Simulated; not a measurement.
Start of a relaxation of (Cu,Ag)GaO2 alloy cell AgCuGa2O4 (delafossite start), prepared with a machine-learned potential:

```xyz
16
Lattice="3.0147 5.2216 0.0000 3.0095 -5.2186 -0.0005 -1.5059 -0.8711 -6.0424" Properties=species:S:1:pos:R:3 pbc="T T T"
Ga     1.5124     0.8674    -3.0827
Ga     3.0059    -1.7355    -2.9603
Ga     0.0050    -1.7434    -3.0827
Ga     1.4986    -4.3463    -2.9603
Cu     1.5047    -2.6093    -0.0003
Ag     0.0000     0.0000     0.0000
Cu     3.0121     0.0015    -0.0003
Ag     1.5073     2.6108     0.0000
O      0.0386    -0.0223    -2.0777
O      1.4843    -2.5975    -1.9180
O      1.5460     2.5885    -2.0777
O      2.9917     0.0133    -1.9180
O      3.0339     1.7294    -4.1250
O      4.4796    -0.8458    -3.9653
O      1.5266    -0.8814    -4.1250
O      2.9723    -3.4566    -3.9653
```

Level of theory: PBE (plane waves to 420 eV, PAW). Spin–orbit coupling is left out. Its k-point mesh 5×4×4, Fermi–Dirac width 0.01 eV.

Held fixed: nothing of the cell; free forces relaxed under 0.03 eV/Å.

Problem. What does it relax into, and how much energy is released?

Solution. The energy falls by 0.016 eV, and the end has space group C2/m, which the start had and the run cannot lower.

```xyz
16
Lattice="3.0269 5.2428 -0.0002 3.0163 -5.2367 -0.0078 -1.5037 -0.8792 -6.0163" Properties=species:S:1:pos:R:3 pbc="T T T"
Ga     1.5226     0.8686    -3.0477
Ga     3.0169    -1.7418    -2.9766
Ga     0.0091    -1.7528    -3.0476
Ga     1.5035    -4.3631    -2.9765
Cu     1.5081    -2.6183    -0.0039
Ag     0.0000     0.0000     0.0000
Cu     3.0216     0.0031    -0.0040
Ag     1.5134     2.6214    -0.0001
O      0.0350    -0.0201    -2.0618
O      1.4960    -2.6112    -1.9251
O      1.5484     2.6013    -2.0619
O      3.0094     0.0102    -1.9252
O      3.0435     1.7381    -4.0991
O      4.5045    -0.8531    -3.9624
O      1.5301    -0.8833    -4.0990
O      2.9911    -3.4745    -3.9623
```
